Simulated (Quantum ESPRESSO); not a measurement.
Quantum ESPRESSO run on LuAu₂ (I4/mmm, 3 atoms in the cell): zone-centre phonon calculation.

Computed with LDA (PZ), PSlibrary PAW (LDA) pseudopotentials (plane waves; Quantum ESPRESSO).

```yaml
crystal:
  lattice:
    - [1.83158, -1.83158, 4.47095]
    - [1.83158, 1.83158, 4.47095]
    - [-1.83158, -1.83158, 4.47095]
  atoms:
    - { symbol: Lu, position: [0.00000, 0.00000, 0.00000] }
    - { symbol: Au, position: [0.00000, 0.66394, 0.66394] }
    - { symbol: Au, position: [0.00000, 0.33606, 0.33606] }
```

Reference input (self-consistent single point, DFT, LDA (PZ), plane waves, PSlibrary PAW (LDA) pseudopotentials): ecutwfc = 50 Ry; ecutrho = 450 Ry; occupations = smearing; smearing = gaussian; degauss = 0.0073499 Ry; potentials = {Lu: Lu.pz-spdn-kjpaw_psl.1.0.0.UPF, Au: Au.pz-n-kjpaw_psl.1.0.0.UPF}; K_POINTS = automatic 6 6 6 0 0 0; conv_thr = 1e-10 Ry; mixing_beta = 0.5. This run's input differs from it in these lines:

```diff
@@ -13,4 +13,4 @@
  ntyp = 2
- ecutwfc = 50
- ecutrho = 450
+ ecutwfc = 30
+ ecutrho = 270
  occupations = 'smearing'
```

Step 2 (ph.x):

```fortran
phonons at the zone centre
&inputph
 outdir = './work'
 tr2_ph = 1.0d-14
 fildyn = 'dyn.G'
/
0.0 0.0 0.0
```

Step 3 (dynmat.x):

```fortran
&input
 fildyn = 'dyn.G'
 asr = 'simple'
/
```

Output, abridged:

Output of step 1:

```
     Self-consistent Calculation

     iteration #  1     ecut=    30.00 Ry     beta= 0.50

     total energy              =   -2158.37530963 Ry
     estimated scf accuracy    <       0.39840382 Ry

     iteration #  2     ecut=    30.00 Ry     beta= 0.50

     total energy              =   -2158.51846540 Ry
     estimated scf accuracy    <       0.14140931 Ry

     iteration #  3     ecut=    30.00 Ry     beta= 0.50

     total energy              =   -2158.53901351 Ry
     estimated scf accuracy    <       0.00578052 Ry

   [... 9 blocks of this kind left out ...]

     iteration # 13     ecut=    30.00 Ry     beta= 0.50

     total energy              =   -2158.54318515 Ry
     estimated scf accuracy    <          2.2E-10 Ry

     iteration # 14     ecut=    30.00 Ry     beta= 0.50
     End of self-consistent calculation

     the Fermi energy is    13.8681 ev

!    total energy              =   -2158.54318515 Ry
     estimated scf accuracy    <          3.8E-12 Ry
     smearing contrib. (-TS)   =      -0.00042658 Ry
     internal energy E=F+TS    =   -2158.54275857 Ry

     convergence has been achieved in  14 iterations

     Forces acting on atoms (cartesian axes, Ry/au):

     atom    1 type  1   force =    -0.00000000    0.00000000    0.00000000
     atom    2 type  2   force =     0.00000000    0.00000000   -0.00166047
     atom    3 type  2   force =    -0.00000000    0.00000000    0.00166047

     Total force =     0.002348     Total SCF correction =     0.000002

          total   stress  (Ry/bohr**3)                   (kbar)     P=     -124.75
  -0.00080829   0.00000000   0.00000000         -118.90        0.00        0.00
   0.00000000  -0.00080829   0.00000000            0.00     -118.90        0.00
   0.00000000   0.00000000  -0.00092761            0.00        0.00     -136.46

   JOB DONE.
```

Output of step 2:

```
     Reading xml data from directory:

     ./work/pwscf.save/
     file Lu.pz-spdn-kjpaw_psl.1.0.0.UPF: wavefunction(s)  5S 5P 5D renormalized
     file Au.pz-n-kjpaw_psl.1.0.0.UPF: wavefunction(s)  5D renormalized

     G-vector sticks info
     --------------------
     sticks:   dense  smooth     PW     G-vecs:    dense   smooth      PW
     Sum        1361     599    229                30361     8917    1985

     Reading collected, re-writing distributed wavefunctions in ./work/

     Number and degeneracy of irreps per q-point
       N         xq(1)         xq(2)         xq(3)   N irreps
       1   0.000000000   0.000000000   0.000000000       6
        1   2   1   1   2   2

     Calculation of q =    0.0000000   0.0000000   0.0000000

     phonons at the zone centre

   [... lines left out ...]

     Mode symmetry, D_4h(4/mmm) point group:

     Atomic displacements:
     There are    6 irreducible representations

     Representation     1      1 modes -  To be done

     Representation     2      2 modes -  To be done

     Representation     3      1 modes -  To be done

     Representation     4      1 modes -  To be done

     Representation     5      2 modes -  To be done

     Representation     6      2 modes -  To be done

     Alpha used in Ewald sum =   2.5000
     Representation #   1 mode #   1

     Self-consistent Calculation

      iter #   1   av.it.:   9.7
      thresh= 1.000E-02 alpha_mix =  0.700 |ddv_scf|^2 =  1.656E-05

      iter #   2   av.it.:  17.3
      thresh= 4.069E-04 alpha_mix =  0.700 |ddv_scf|^2 =  1.915E-05

   [... 5 blocks of this kind left out ...]

      iter #   8   av.it.:  17.4
      thresh= 1.290E-08 alpha_mix =  0.700 |ddv_scf|^2 =  1.260E-16
     End of self-consistent calculation

     Convergence has been achieved

     Representation #   2 modes #   2   3

     Self-consistent Calculation

      iter #   1   av.it.:   9.6
      thresh= 1.000E-02 alpha_mix =  0.700 |ddv_scf|^2 =  1.051E-06

      iter #   2   av.it.:  19.4
      thresh= 1.025E-04 alpha_mix =  0.700 |ddv_scf|^2 =  2.579E-07

   [... 2 blocks of this kind left out ...]

      iter #   5   av.it.:  19.0
      thresh= 9.658E-08 alpha_mix =  0.700 |ddv_scf|^2 =  7.167E-15

     End of self-consistent calculation

     Convergence has been achieved

   [... 3 blocks of this kind left out ...]

     Representation #   6 modes #   8   9

     Self-consistent Calculation

      iter #   1   av.it.:   9.4
      thresh= 1.000E-02 alpha_mix =  0.700 |ddv_scf|^2 =  6.346E-07

      iter #   2   av.it.:  19.6
   [... lines left out ...]
 **************************************************************************

     Mode symmetry, D_4h(4/mmm) point group:

     freq (   1-   2) =         -6.1  [cm-1]   --> E_u  X_5' M_5'  I
     freq (   3-   3) =         -4.0  [cm-1]   --> A_2u X_4' M_4'  I
     freq (   4-   5) =         67.9  [cm-1]   --> E_g  X_5  M_5   R
     freq (   6-   7) =         94.3  [cm-1]   --> E_u  X_5' M_5'  I
     freq (   8-   8) =        106.1  [cm-1]   --> A_1g X_1  M_1   R
     freq (   9-   9) =        109.8  [cm-1]   --> A_2u X_4' M_4'  I
   JOB DONE.
```

Output of step 3:

```
     diagonalizing the dynamical matrix ...

 q =      0.00000000     0.00000000     0.00000000
 **************************************************************************
     freq (    1) =      -0.000000 [THz] =      -0.000001 [cm-1]
 (  0.135785   0.000000    -0.543897   0.000000    -0.138101   0.000000   )
 (  0.135785   0.000000    -0.543897   0.000000    -0.138101   0.000000   )
 (  0.135785   0.000000    -0.543897   0.000000    -0.138101   0.000000   )
     freq (    2) =      -0.000000 [THz] =      -0.000001 [cm-1]
 (  0.053038   0.000000    -0.129011   0.000000     0.560247   0.000000   )
 (  0.053038   0.000000    -0.129011   0.000000     0.560247   0.000000   )
 (  0.053038   0.000000    -0.129011   0.000000     0.560247   0.000000   )
     freq (    3) =       0.000000 [THz] =       0.000002 [cm-1]
 (  0.558644  -0.000000     0.144449   0.000000    -0.019624   0.000000   )
 (  0.558644  -0.000000     0.144449   0.000000    -0.019624   0.000000   )
 (  0.558644  -0.000000     0.144449   0.000000    -0.019624   0.000000   )
   [... lines left out ...]
     freq (    8) =       3.186693 [THz] =     106.296627 [cm-1]
 ( -0.000000   0.000000    -0.000000   0.000000     0.000000   0.000000   )
 (  0.000000   0.000000    -0.000000   0.000000    -0.707107   0.000000   )
 (  0.000000   0.000000     0.000000   0.000000     0.707107   0.000000   )
     freq (    9) =       3.287093 [THz] =     109.645627 [cm-1]
 ( -0.000000   0.000000     0.000000   0.000000     0.846806   0.000000   )
 (  0.000000   0.000000    -0.000000   0.000000    -0.376112   0.000000   )
 (  0.000000   0.000000     0.000000   0.000000    -0.376112   0.000000   )
 **************************************************************************
```

The run converged in 14 iterations. 

Summary of the result:
```
Item                                                                                 Result
--------------------------------------------------------  ---------------------------------
Free energy E − TS                                                           -29368.4762 eV
Fermi level (on the code's own zero)                                               13.87 eV
Pressure                                                                         -12.48 GPa
Largest force (vector length)                                                    0.043 eV/Å
Zone-centre frequencies (cm⁻¹; negative means imaginary)  0, 0, 0, 68, 68, 94, 94, 106, 110
```

The starting cell comes from a database of computed structures (which also holds hypothetical and non-ambient phases and stackings), without a prior relaxation at this level. Its lattice was rescaled by up to half a per cent. The pressure is not converged at this cutoff: the reference input at 50 Ry gives -9.45 GPa for the same cell.
